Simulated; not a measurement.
## TlBiS2, response to strain

The parent structure is TlBiS₂ (space group R-3m, No. 166).

```xyz
4
Lattice="2.0427 1.1793 7.2320 -2.0427 1.1793 7.2320 0.0000 -2.3587 7.2320" Properties=species:S:1:pos:R:3 pbc="T T T"
Tl     0.0000     0.0000    10.8480
Bi     0.0000     0.0000     0.0000
S      0.0000     0.0000     5.6678
S      0.0000     0.0000    16.0281
```

Cartesian axes are those of the cell as printed.

Strains are applied to the cell and any free atomic positions relax; under biaxial strain the out-of-plane vector relaxes too.

The values are results of Kohn–Sham DFT with the PBEsol functional, run with PAW and 420 eV plane waves, no SOC, not measurements.

Notes on the quantities. energy relative to the base: free energy F; pressure: mean of the normal stresses, compression positive.

```csv
variant,band gap,energy relative to the base,pressure,shortest interatomic distance
base,0.15 eV,0 meV/atom,-0.01 GPa,2.830 Å
"biaxial strain +0.60 %, plane normal [001], relaxed out of plane",0.13 eV,+0.5 meV/atom,-0.31 GPa,2.835 Å
"biaxial strain +1.20 %, plane normal [001], relaxed out of plane",0.10 eV,+1.8 meV/atom,-0.59 GPa,2.841 Å
"biaxial strain +1.80 %, plane normal [001], relaxed out of plane",0.07 eV,+3.9 meV/atom,-0.87 GPa,2.847 Å
"biaxial strain +2.40 %, plane normal [001], relaxed out of plane",zero,+6.9 meV/atom,-1.1 GPa,2.852 Å
"biaxial strain +3.00 %, plane normal [001], relaxed out of plane",zero,+11 meV/atom,-1.4 GPa,2.858 Å
```

With Bi and Tl present, leaving out spin-orbit coupling can change the band edges. Whether these cells are dynamically stable was not tested. All final runs are without spin polarisation. Gaps under 0.05 eV, about the width of the smearing, are given as zero. The zero or small gap of TlBiS2 can change with the level of theory.
